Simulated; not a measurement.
Take Mg₂Sn (space group Fm-3m, No. 225; a = 6.818 Å; relaxed with 0.1 eV smearing) as the base. Axes: x, y, z lie along the cube axes.

The values are results of PBE (PAW, without spin-orbit coupling), not measurements.

Before the change:

The pressure is 0.0 GPa.

Modification: strain tensor (xx, yy, zz, yz, xz, xy) = (−0.96, +0.61, −0.24, −0.97, −0.21, +1.47) %, atoms relaxed at fixed cell.

Problem. What happens to the energy relative to the base and pressure?

Solution. The energy rises by 3.6 meV/atom; the pressure (mean of the normal stresses, compression positive) goes from zero to 0.3 GPa.

Stability against distortions was not tested.
